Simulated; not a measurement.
**Point defect Zr_Ga in beta Ga2O3**

All values below come from PBE, PAW (plane waves to 420 eV). A supercell of 120 sites (1×3×2 repeats of a cell of 20 atoms) was used; the energies come from a 2×2×2 shifted sampling of its zone. Site at the start: the Ga(1) site. Finite-size correction: monopole term and site-potential alignment. Dielectric constants: PBE linear response of the host. Host gap at this level: 2.01 eV. Finite-size and sampling errors can reach tenths of an eV here. Levels are measured in PBE's own, too narrow, gap. Spin–orbit coupling is left out. Each state is the lowest found from its start.

Formation energies E_f are given with the Fermi level at the valence-band maximum. Chemical conditions: Ga-rich (Δμ(Ga) = 0.00 eV, Δμ(Zr) = -4.19 eV, bounded by monoclinic ZrO2; only phases computed here count, gases as isolated molecules at 0 K); O-rich (Δμ(Ga) = -4.56 eV, Δμ(Zr) = -10.26 eV, bounded by monoclinic ZrO2; only phases computed here count, gases as isolated molecules at 0 K). Reference phases: Ga: alpha gallium, Zr: hcp Zr.

Charges with a result: +1, 0, −1. Others weren't obtained, and one of them could lie lower, also by skipping a charge.

```json
[
 {"charge": "+1", "moment (μB)": "not spin-polarised", "point group": "Cs", "largest move off a lattice site (Å)": "0.11", "image correction with alignment (eV)": "0.26", "E_f, Ga-rich (eV)": "-0.71", "E_f, O-rich (eV)": "0.81"},
 {"charge": "0*", "moment (μB)": "quenched", "point group": "Cs", "largest move off a lattice site (Å)": "0.11", "image correction with alignment (eV)": "–", "E_f, Ga-rich (eV)": "–", "E_f, O-rich (eV)": "–"},
 {"charge": "−1*", "moment (μB)": "not spin-polarised", "point group": "Cs", "largest move off a lattice site (Å)": "0.11", "image correction with alignment (eV)": "–", "E_f, Ga-rich (eV)": "–", "E_f, O-rich (eV)": "–"}
]
```

* At this level the carrier isn't localised at the defect: at charge 0 electrons occupy the conduction band; at charge −1 electrons occupy the conduction band. Such a state is shallow or no state of the defect, and this cell gives it no level.

Point groups are those of the whole cell at tolerances of 0.03 and 0.1 Å ("near" where only the looser one holds); none is given for unsettled states.

Starting moments that weren't kept: charge 0 began with 1 μB and ended with 0.0.

Not the lowest form: the same atoms on another site or from another start ended lower, by 0.76 eV at charge +1.

Flagged in the runs: a doubtful potential alignment, a host whose relaxation on this sampling wasn't shown to rest.
